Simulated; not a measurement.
YN: response to strain

Take YN in the rock salt structure (space group Fm-3m, No. 225; a = 4.9058 Å) as the base. Axes: x, y, z lie along the cube axes.

Strains are applied to the cell and any free atomic positions relax.

The values are results of Kohn–Sham DFT with the PBE functional, run with PAW and 420 eV plane waves, spin-orbit coupling left out, not measurements.

Notes on the quantities. energy relative to the base: free energy F.

```csv
uniaxial strain ε_zz (%),energy relative to the base (meV/atom)
0,0.0
0.5,?
1,1.4
1.5,3.1
2,5.3
2.5,8.2
3,11.5
```

Problem. Fit ΔE = Aε² + Bε³ (ε in %) to the rows shown and predict the withheld row.

Solution. Least squares on the printed values gives A = 1.45 and B = -0.058 meV/atom (largest residual 0.0 meV/atom); this predicts 0.4 meV/atom, and the run gives 0.4 meV/atom, in agreement.

Stability against distortions was not tested.
